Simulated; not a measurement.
**C under load (space group R-3m): band-edge transport data**

Input:

```
CELL_PARAMETERS angstrom
      0.01097     1.77311     1.77311
      1.77311     0.01097     1.77311
      1.77311     1.77311     0.01097
ATOMIC_POSITIONS crystal
  C  0.00010 0.00010 0.00010
  C  0.24990 0.24990 0.24990
```

The numbers are results of r2SCAN, rigid bands (plane waves, PAW, scalar-relativistic), not measurements. Condition of this run: biaxial stress in (111) of 11 GPa (compression positive) (the target of the relaxation). Geometry: cell and atoms relaxed with PBEsol, then loaded as said.

```yaml
band_gap: 4.40 eV
electron conductivity mass (300 K, dilute): 0.39 mₑ
hole conductivity mass (300 K, dilute): 0.45 mₑ
effective density of states N_c (300 K): 5.5e19 cm⁻³
effective density of states N_v (300 K): 2.6e19 cm⁻³
density_of_states_mass_electrons: 1.69 mₑ
density_of_states_mass_holes: 1.02 mₑ
Seebeck coefficient, n-type 1e19 cm⁻³, 300 K: -360 μV/K
best n-type power factor at 300 K for τ = 10 fs (along x, equivalent to y and z; densities from 1e16 to 1e21 cm⁻³ tried, whether or not they can be reached): 22 μW/(cm·K²) at 3e20 cm⁻³
Seebeck coefficient, p-type 1e19 cm⁻³, 300 K: 318 μV/K
best p-type power factor at 300 K for τ = 10 fs (along x, equivalent to y and z; densities from 1e16 to 1e21 cm⁻³ tried, whether or not they can be reached): 12.7 μW/(cm·K²) at 1e20 cm⁻³
```

Rigid bands; masses and Seebeck coefficients take one relaxation time τ for all states and one kind of carrier; polarons and phonon drag are left out. Spin-orbit coupling is left out. Geometry: cell and atoms relaxed with PBEsol.
